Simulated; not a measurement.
Cl interstitial in silicon. All values below come from PBE, PAW (plane waves to 420 eV).

Input:

Input:
```yaml
crystal:
  lattice:
    - [10.94, 0.0, 0.0]
    - [0.0, 10.94, 0.0]
    - [0.0, 0.0, 10.94]
  atoms:
    - { symbol: Si, position: [0.0004941738, 0.0006695376, 0.0004840931] }
    - { symbol: Si, position: [-0.0026217657, 0.2498062955, 0.2496102211] }
    - { symbol: Si, position: [0.1257593691, 0.1258882653, 0.1257104515] }
    - { symbol: Si, position: [0.1185030883, 0.3752649143, 0.3751283704] }
    - { symbol: Si, position: [0.2496372408, -0.0024905582, 0.2496404449] }
    - { symbol: Si, position: [0.2496348525, 0.249823576, -0.0026582432] }
    - { symbol: Si, position: [0.3751019016, 0.1186325849, 0.3751439911] }
    - { symbol: Si, position: [0.3751256989, 0.3753249969, 0.1184540919] }
    - { symbol: Si, position: [-0.000916435, -0.000635385, 0.500471386] }
    - { symbol: Si, position: [-0.0008333759, 0.2499491325, 0.7511193455] }
    - { symbol: Si, position: [0.1212997118, 0.1215404519, 0.6288646423] }
    - { symbol: Si, position: [0.1236196924, 0.3753364503, 0.8751645302] }
    - { symbol: Si, position: [0.2497341212, -0.0006040723, 0.7510831302] }
    - { symbol: Si, position: [0.2451699433, 0.245344198, 0.5051149687] }
    - { symbol: Si, position: [0.3751348939, 0.1238570297, 0.8751041643] }
    - { symbol: Si, position: [0.3750759266, 0.3752614235, 0.6318248343] }
    - { symbol: Si, position: [-0.0008973775, 0.5006288043, -0.0007764015] }
    - { symbol: Si, position: [-0.0008252827, 0.7512843111, 0.2497956654] }
    - { symbol: Si, position: [0.1213872726, 0.6290123148, 0.1214102405] }
    - { symbol: Si, position: [0.1236343762, 0.8753376072, 0.3751730038] }
    - { symbol: Si, position: [0.245219836, 0.5052229798, 0.2452333009] }
    - { symbol: Si, position: [0.2497557651, 0.7512554308, -0.0007942504] }
    - { symbol: Si, position: [0.3750983864, 0.6319658073, 0.3751189619] }
    - { symbol: Si, position: [0.3751205943, 0.8752757762, 0.1236737885] }
    - { symbol: Si, position: [-0.0026518741, 0.5007663166, 0.5005657283] }
    - { symbol: Si, position: [0.0004734162, 0.749940734, 0.7497558757] }
    - { symbol: Si, position: [0.1256994808, 0.6246970061, 0.624513399] }
    - { symbol: Si, position: [0.1252753968, 0.8752908402, 0.8751160769] }
    - { symbol: Si, position: [0.2496424415, 0.5007822043, 0.7529393878] }
    - { symbol: Si, position: [0.2496430226, 0.7531101015, 0.5006009151] }
    - { symbol: Si, position: [0.3750991182, 0.6268368525, 0.8751216245] }
    - { symbol: Si, position: [0.3750959678, 0.8753380646, 0.6266209498] }
    - { symbol: Si, position: [0.5004018038, -0.0006556483, -0.0008219093] }
    - { symbol: Si, position: [0.5049982424, 0.2454509622, 0.2452827248] }
    - { symbol: Si, position: [0.6287633604, 0.1216100605, 0.1214189671] }
    - { symbol: Si, position: [0.6317620829, 0.3753429937, 0.3751630196] }
    - { symbol: Si, position: [0.7510152519, -0.0006602247, 0.2497659569] }
    - { symbol: Si, position: [0.7510300367, 0.2499371369, -0.0008258027] }
    - { symbol: Si, position: [0.8751005297, 0.1238464733, 0.3750702815] }
    - { symbol: Si, position: [0.8750897863, 0.3752410638, 0.1236597457] }
    - { symbol: Si, position: [0.5006198309, -0.0025297899, 0.5005664414] }
    - { symbol: Si, position: [0.5006472268, 0.2497908703, 0.7528645571] }
    - { symbol: Si, position: [0.6245654173, 0.1258529648, 0.624469121] }
    - { symbol: Si, position: [0.6266171404, 0.3752766524, 0.8750889024] }
    - { symbol: Si, position: [0.7497572847, 0.0006574455, 0.7497571346] }
    - { symbol: Si, position: [0.7529278523, 0.2498309959, 0.5005807119] }
    - { symbol: Si, position: [0.875107116, 0.125446029, 0.8751363067] }
    - { symbol: Si, position: [0.875131372, 0.3752862428, 0.6265900171] }
    - { symbol: Si, position: [0.5005839666, 0.5007588024, -0.0027484477] }
    - { symbol: Si, position: [0.5006087642, 0.7530329916, 0.2496117419] }
    - { symbol: Si, position: [0.6244720993, 0.6246209403, 0.1256948421] }
    - { symbol: Si, position: [0.6265912036, 0.8752422649, 0.3751140303] }
    - { symbol: Si, position: [0.7529047045, 0.5007832701, 0.2496292207] }
    - { symbol: Si, position: [0.7497166199, 0.7498847174, 0.0005137613] }
    - { symbol: Si, position: [0.8751147577, 0.6267711408, 0.3751206389] }
    - { symbol: Si, position: [0.8751110186, 0.8753044551, 0.1252383375] }
    - { symbol: Si, position: [0.5049584273, 0.505222315, 0.5050975289] }
    - { symbol: Si, position: [0.5004785981, 0.7512710648, 0.751060192] }
    - { symbol: Si, position: [0.6288220222, 0.6290363654, 0.6288473696] }
    - { symbol: Si, position: [0.6249841151, 0.8753154358, 0.8751376607] }
    - { symbol: Si, position: [0.7510607009, 0.500645541, 0.7510550899] }
    - { symbol: Si, position: [0.7510693875, 0.7512320601, 0.5004693099] }
    - { symbol: Si, position: [0.8751062848, 0.6251597427, 0.8751189463] }
    - { symbol: Si, position: [0.875088452, 0.8752804678, 0.6249814062] }
    - { symbol: Cl, position: [0.375112329, 0.3752702549, 0.3751475041] }
  host:
    repeats: [2, 2, 2]
    atoms:
      - { symbol: Si, position: [0.0, 0.0, 0.0] }
      - { symbol: Si, position: [0.0, 0.5, 0.5] }
      - { symbol: Si, position: [0.25, 0.25, 0.25] }
      - { symbol: Si, position: [0.25, 0.75, 0.75] }
      - { symbol: Si, position: [0.5, 0.0, 0.5] }
      - { symbol: Si, position: [0.5, 0.5, 0.0] }
      - { symbol: Si, position: [0.75, 0.25, 0.75] }
      - { symbol: Si, position: [0.75, 0.75, 0.25] }
basis:
  ecutwfc: 420
  ecutrho_ratio: 4
  xc_grid: 2
kpoints:
  mp_grid: { grid: [2, 2, 2], shift: [0.5, 0.5, 0.5] }
hamiltonian:
  xc: pbe
  dispersion: none
  pseudopotentials: { kind: paw }
total_charge: -1
scf:
  n_extra_bands: 10
  occupations: { method: fermi_dirac, width: 0.01 }
checkpoint:
  read: qn1m0.run
  write: qn1m0.mesh.run
  write_every: 1000
  write_wavefunctions: false
output:
  forces: true
  charged_corrections:
    epsilon: 12.981
    static_epsilon: 12.981
    defect_position: [0.375, 0.375, 0.375]
  eigenvalues: true
  eigenstates:
    kpoints:
      - [0.0, 0.0, 0.0]
    e_range: [-1.6, 1.6]
    localisation: true
```

Output (later SCF tables left out, long numbers rounded):

```
WARN dft: RAYON_NUM_THREADS=4 ignored (pool sized by the plan → 4); use --threads N
Pseudopotentials: kind: paw
Pseudopotential: Si, paw, valence charge 4
Pseudopotential: Cl, paw, valence charge 7
Functional definition: PBE
Crystal: 65 atoms, lattice volume = 1309.339 Å³
Basis set: ecut = 420 eV, 25677 PW (Γ), exchange–correlation on 150×150×150 points (8 copies of the dense FFT grid, shifted against one another)
Bands: 142, of which v1, the nominal top of the filled ones, is band 132 counted from 1 (131 counted from 0)
Symmetry: 1 space group operations
Space group: P1 (ITA 1), of the structure as read, at distance tolerance 1.1e-4 Å
k-points: 4 of 8 (time reversal used)
Initial density: read from a saved state, or passed on in memory by an earlier SCF of this step, an earlier step, the calling program or the single point that …
Stability of the state it starts from, as read at its close in the unpolarized treatment …
Initial wavefunctions: pseudopotential atomic-orbital guess
Eigensolver: davidson
Functional: x = pbe(κ = 0.804, μ = 0.219515), c = pbe(β = 0.066725)
iter 1 solved again at ethr=1.73e-7 eV; its pass at ethr=3.10e-3 eV (dr2=4.58e-4 eV) is discarded
SCF iter   1: F=—  HF=-41761.629589 eV  |F-HF|=—  |Δ(HF+E_count)|=         —  Δρ=1.76e-6  dr2=6.74e-8  ethr=1.73e-7  ⟨swp⟩=4.0  Hψ=4816  notcnv=0
all-band conjugate gradients solve this SCF's bands
preconditioner: auto → Resta (q_TF=auto, 2.089 Å⁻¹)
SCF iter   2: F=—  HF=-41761.628850 eV  |F-HF|=—  |Δ(HF+E_count)|=   7.38e-4  Δρ=1.04e-6  dr2=2.43e-8  ethr=2.55e-11  ⟨swp⟩=10.0  Hψ=3087  notcnv=0
SCF iter   3: F=-41761.628850 eV  HF=-41761.628850 eV  |F-HF|=4.05e-9  |Δ(HF+E_count)|=   1.40e-8  Δρ=5.33e-7  dr2=7.10e-9  ethr=9.20e-12  ⟨swp⟩=2.0  Hψ=1700  notcnv=0
SCF 1 converged in 3 iterations: F = -41761.628850 eV  dr2 = 7.10e-9
NSCF: frozen V_eff on 1 k-points
SCF converged after 3 iterations
Stability not checked: this state was not tested for a lower state beside it, because too few of the mixer's solves of this state at the end of the SCF gave a …
Free energy (F): -41761.628850 eV
Harris-Foulkes:  -41761.628850 eV  (|F-HF|=4.05e-9)
Internal energy: -41761.628850 eV  (E = F + TS)
E sigma→0 (E₀):  -41761.628850 eV
Fermi energy:    6.526721 eV
--- Per-component energies (eV) ---
  E_band       = 286.218234
  E_kinetic    = 2756.320461
  E_local      = -2203.894933  (includes V_loc(G=0)·N_el)
  E_nonlocal   = 1691.218868
  E_hartree    = 661.041028
  E_xc         = -3648.081153
  E_vxc        = -3125.219091  (∫ρ·V_xc dr)
  E_paw        = -33476.426737  (= ΣΔE_a)
  E_vpaw       = -154.290117  (= ΣTr[D̂ρ^β])
  E_aug_tail   = 0.000497  (compensation charges beyond the density's cutoff)
  E_ewald      = -7541.806880
  E_smearing   = -0.000000  (= −TS)
  E_closure    = 0.000000  (closes the sum)
  E_deformation_potential = -12.468169  (in the stress; not in F)
  Σ components = -41761.628850   (vs F -41761.628850, Δ=0.00e0)
  [band-id]    e_kinetic+e_local+e_nonlocal+2·e_hartree+e_vxc+e_vpaw+e_augmentation_tail = 286.217740   (vs E_band 286.218234, Δ=-4.95e-4)
--- Forces (eV/Å), atoms counted from 1 ---
  atom   1  Si     0.00081538     0.00021950     0.00028032
  atom   2  Si     0.00029564    -0.00203137     0.00074764
  atom   3  Si    -0.00012343     0.00134132     0.00155376
  atom   4  Si    -0.00524382     0.00132829    -0.00015573
  atom   5  Si    -0.00119744     0.00066032     0.00144927
  atom   6  Si     0.00045948     0.00087563     0.00010267
  atom   7  Si     0.00109587    -0.00311346     0.00032145
  atom   8  Si    -0.00049504    -0.00084504    -0.00289845
  atom   9  Si     0.00107881    -0.00176609    -0.00738345
  atom  10  Si    -0.00190890     0.00909065    -0.00104126
  atom  11  Si     0.00105543     0.00090469     0.00229081
  atom  12  Si     0.00208910    -0.00209931    -0.00019964
  atom  13  Si     0.00814671    -0.00273576     0.00022582
  atom  14  Si    -0.00294318    -0.00359858    -0.00124169
  atom  15  Si    -0.00269349     0.00081477     0.00019643
  atom  16  Si     0.00218467     0.00186741     0.00283970
  atom  17  Si     0.00207399    -0.00312392    -0.00317189
  atom  18  Si    -0.00093726    -0.00029596     0.00474676
  atom  19  Si    -0.00381685     0.00183392     0.00076598
  atom  20  Si     0.00030552    -0.00025800    -0.00309134
  atom  21  Si    -0.00434275     0.00123984    -0.00521521
  atom  22  Si     0.00517748     0.00021158    -0.00173989
  atom  23  Si     0.00118704     0.00331150     0.00218378
  atom  24  Si    -0.00150164     0.00067194     0.00094180
  atom  25  Si     0.00024675     0.00038497     0.00379760
  atom  26  Si     0.00218804    -0.00235744    -0.00108155
  atom  27  Si     0.00524446    -0.00283212    -0.00227508
  atom  28  Si    -0.00090820     0.00132322     0.00130376
  atom  29  Si    -0.00492991     0.00389623    -0.00209374
  atom  30  Si    -0.00283696    -0.00217115     0.00438654
  atom  31  Si     0.00203822    -0.00454654    -0.00128856
  atom  32  Si     0.00176506    -0.00100736    -0.00294277
  atom  33  Si    -0.00083875     0.00027381    -0.00101534
  atom  34  Si     0.00401444    -0.00602283    -0.00703322
  atom  35  Si     0.00164148    -0.00362357    -0.00079240
  atom  36  Si     0.00416967     0.00096048     0.00056313
  atom  37  Si     0.00287916     0.00036596     0.00301048
  atom  38  Si     0.00098775     0.00359686     0.00041122
  atom  39  Si    -0.00018030    -0.00016180    -0.00016873
  atom  40  Si    -0.00019195     0.00239892     0.00232073
  atom  41  Si    -0.00159142     0.00283174     0.00391700
  atom  42  Si     0.00115486    -0.00249957    -0.00143939
  atom  43  Si    -0.00464068     0.00443933    -0.00208401
  atom  44  Si    -0.00315410     0.00112646    -0.00058588
  atom  45  Si    -0.00061568     0.00131501     0.00029187
  atom  46  Si    -0.00286284    -0.00151580     0.00174672
  atom  47  Si    -0.00023324    -0.00022166     0.00025125
  atom  48  Si     0.00122716     0.00149891    -0.00044432
  atom  49  Si    -0.00001174     0.00141453     0.00338993
  atom  50  Si     0.00107741    -0.00096344     0.00073205
  atom  51  Si     0.00017170    -0.00058501     0.00194047
  atom  52  Si    -0.00109790     0.00069025    -0.00211979
  atom  53  Si    -0.00265735    -0.00080348     0.00073746
  atom  54  Si     0.00052340     0.00264975    -0.00095308
  atom  55  Si     0.00162245    -0.00070339    -0.00209062
  atom  56  Si    -0.00162663    -0.00093526     0.00416582
  atom  57  Si     0.00515289     0.00218692    -0.00027399
  atom  58  Si    -0.00768124     0.00345040     0.00277239
  atom  59  Si     0.00194679    -0.00029243     0.00160336
  atom  60  Si    -0.00322355    -0.00129446     0.00162381
  atom  61  Si     0.00259602    -0.00522343    -0.00048036
  atom  62  Si    -0.00054952    -0.00097105    -0.00562721
  atom  63  Si    -0.00062784    -0.00214812     0.00097857
  atom  64  Si     0.00089438     0.00055016    -0.00005323
  atom  65  Cl    -0.00185027     0.00102787     0.00239740
  max |Σ_I F_I| component: 6.66e-6 eV/Å
--- Charged-cell corrections in eV (Makov–Payne, q = -1.000 e, ε = 12.981) ---
  F (periodic)     = -41761.628850  (uncorrected; the corrections below are reported, never added to it)
  E_corr1          = +0.143847  (monopole, q²α_M/2εL)
  F Makov-Payne    = -41761.485003  (F + E_corr1; no measured alignment; for a localised charge, not one spread in a band: unchecked)
  no potential alignment in this run, which stands beside a crystal …
--- Band table (eV) ---
  k-point 0: bands = [bands 121 to 142 of 142] ["4.8839", "4.9286", "5.0389", "5.0391", "5.3337", "5.3339", "5.3741", "5.4471", "5.7074", "5.7082", "6.0009", "6.0015", "7.0522", "7.0524", "7.1409", "7.4930", "7.4932", "7.5420", "7.7254", "8.0065", "8.0068", "8.0102"]
  k-point 1: bands = [bands 121 to 142 of 142] ["4.8838", "4.9283", "5.0389", "5.0390", "5.3337", "5.3339", "5.3742", "5.4468", "5.7078", "5.7084", "6.0010", "6.0014", "7.0522", "7.0523", "7.1411", "7.4930", "7.4931", "7.5420", "7.7254", "8.0065", "8.0067", "8.0102"]
  k-point 2: bands = [bands 121 to 142 of 142] ["4.8840", "4.9286", "5.0390", "5.0391", "5.3337", "5.3339", "5.3740", "5.4468", "5.7075", "5.7082", "6.0011", "6.0013", "7.0522", "7.0524", "7.1410", "7.4931", "7.4932", "7.5419", "7.7253", "8.0067", "8.0068", "8.0102"]
  k-point 3: bands = [bands 121 to 142 of 142] ["4.8840", "4.9290", "5.0390", "5.0392", "5.3338", "5.3340", "5.3739", "5.4474", "5.7073", "5.7076", "6.0009", "6.0014", "7.0522", "7.0523", "7.1409", "7.4930", "7.4931", "7.5419", "7.7254", "8.0068", "8.0069", "8.0102"]
```
